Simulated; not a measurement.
## Response to strain in ZnCu2SnS4

The reference is ZnCu$_{2}$SnS$_{4}$ (space group I-4, No. 82; a = 5.468 Å, c = 10.935 Å). Axes: x, y, z lie along a, b, c of the conventional cell.

Strains are applied to the cell and any free atomic positions relax; under stress the whole cell relaxes.

The values are results of PBE (PAW; 420 eV plane waves; without spin-orbit coupling), not measurements.

Notes on the quantities. energy relative to the base: free energy F; pressure: mean of the normal stresses, compression positive.

```tsv
change	energy relative to the base	volume per atom	space group	pressure
base	0 meV/atom	20.44 Å³	I-4 (No. 82)	0.0 GPa
isotropic strain +0.53 %	+1.1 meV/atom	20.76 Å³	I-4 (No. 82)	-1.0 GPa
isotropic strain +3.15 %	+34 meV/atom	22.43 Å³	I-4 (No. 82)	-5.0 GPa
uniaxial strain ε_xx = −2.81 %	+4.7 meV/atom	19.86 Å³	C2 (No. 5)	2.0 GPa
uniaxial strain ε_yy = +1.28 %	+1.0 meV/atom	20.70 Å³	C2 (No. 5)	-0.8 GPa
uniaxial stress, 5 GPa tension along x	+27 meV/atom	20.90 Å³	C2 (No. 5)	–
```

Stability under load was not tested beyond the relaxation. All final runs are without spin polarisation.
